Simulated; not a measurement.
Worked energetics: wurtzite AlN(10-10)

wurtzite AlN(10-10), 3 double layers, surface cell 9.3 x 10.0 Å, 1x1x1 k points. All values below come from PBE-D3(BJ) (plane waves to 420 eV, PAW). The slab states were run without spin polarisation. No spin-orbit coupling. Energies are electronic; tops by NEB or saddle search, between relaxed ends that need not be the lowest states, on an unconverged cell and mesh. The program's default check of the saddle order raised no doubt, which doesn't prove first order.

Elementary step: the adsorbed fragment of H2Se loses a further H to the second nearest free site, starting from the product of an earlier step (H2Se dissociates at its Se-H bond, Se on Al and H on N (to an N site 1.8 Å from the first)).

Total energies of the cell in eV (only differences have meaning):

```tsv
state	energy (eV)
start	-38765.273
top of the barrier	-38765.068
end	-38765.826
```

Problem. Work out the barrier, the reaction energy, the back barrier, the rate at 573 K and the temperature at which it reaches one per second, for an assumed prefactor of 1e13 per second.

Solution. Barrier = -38765.068 - (-38765.273) = 0.21 eV. Reaction energy = -38765.826 - (-38765.273) = -0.55 eV. Back barrier = -38765.068 - (-38765.826) = 0.76 eV.
With an assumed prefactor of 1e13 per second, the rate at 573 K (kT = 0.0494 eV) is 1e13 x exp(-0.21 / 0.0494) = about 10^11.2 per second, and it reaches one per second at T = 0.21 / (8.617e-5 x ln 1e13) = about 80 K. A hydrogen atom moves in this step, so zero-point energy and tunnelling, left out here, usually make it faster, above all at low temperature.
